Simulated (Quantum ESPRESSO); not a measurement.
A working Quantum ESPRESSO input for CsBr (Pm-3m, 2 atoms in the cell) (DFT, PBE, plane waves, PseudoDojo standard norm-conserving (PBE) pseudopotentials):

```fortran
&control
  calculation = 'scf',
  prefix = 'run',
  outdir = './out',
  pseudo_dir = './',
  tprnfor = .true.,
  tstress = .true.,
/
&system
  ibrav = 0,
  nat = 2,
  ntyp = 2,
  ecutwfc = 50,
  occupations = 'fixed',
  nbnd = 10,
/
&electrons
  conv_thr = 1e-10,
  mixing_beta = 0.3,
/
ATOMIC_SPECIES
Cs   132.9055  Cs.upf
Br    79.9040  Br.upf
ATOMIC_POSITIONS angstrom
Cs    0.0000000000    0.0000000000    0.0000000000
Br    2.1273400000    2.1273400000    2.1273400000
K_POINTS automatic
6 6 6  1 1 1
CELL_PARAMETERS angstrom
   4.2546800000     0.0000000000     0.0000000000
   0.0000000000     4.2546800000     0.0000000000
   0.0000000000     0.0000000000     4.2546800000
```

The run converged in 12 iterations: free energy E − TS -1067.7415 eV; top of the valence band (on the code's own zero) 3.25 eV; gap on the k-point mesh 5.18 eV; pressure 1.42 GPa. Each of these slips is then made, one at a time:

(1)
```diff
+  input_dft = 'scan',
```

(2)
```diff
-  nbnd = 10,
+  nbnd = 6,
```

Problem. This Quantum ESPRESSO was built without libxc. Predict the outcome of each change.

Solution. 
(1) A functional that needs a library missing from this build. The program stopped before any SCF iteration.
```
Error in routine set_dft_from_name (2):
libxc needed for this functional
```

(2) Too few bands. The program stopped before any SCF iteration.
```
Error in routine setup (1):
too few bands
```

The starting cell comes from a database of computed structures (which also holds hypothetical and non-ambient phases and stackings), without a prior relaxation at this level. Its lattice was rescaled by a random factor within 2.5 % of one. The shifted mesh does not hold Γ, so a gap read on it misses any band edge there.

Left out of this page: 3 runs of the series outside the window shown, repeating another row's setting, or not comparable.
